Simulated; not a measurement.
# Stackings of Pt-slab on hBN

Shifts are of the upper layer in fractions of its own cell; each row is held in its registry by symmetry or ends near it. The vacuum step is the top level less the bottom one. Sheets (the planes next to the gap being B/N below and Pt above; layers strained to one cell, 3×3 of hBN and √7×√7 of Pt, so that even the "parallel" lattices are turned by 19.1° to each other).

Calculation: PBE+D3(BJ) (plane waves to 420 eV, PAW). Scalar-relativistic, without spin–orbit coupling. A dipole correction is on.

```
registry and contact                                  space group  spacing (Å)  energy over the lowest (meV/Å²)  vacuum step (eV)
----------------------------------------------------  -----------  -----------  -------------------------------  ----------------
antiparallel, shifted by (1/3,2/3), started at 2.1 Å           P3         3.17                              0.0             +0.85
parallel, shifted by (2/3,1/3), started at 3.1 Å               P3         3.17                              0.0             +0.85
parallel, shifted by (2/3,1/3), started at 2.1 Å               P3         3.17                              0.0             +0.85
```
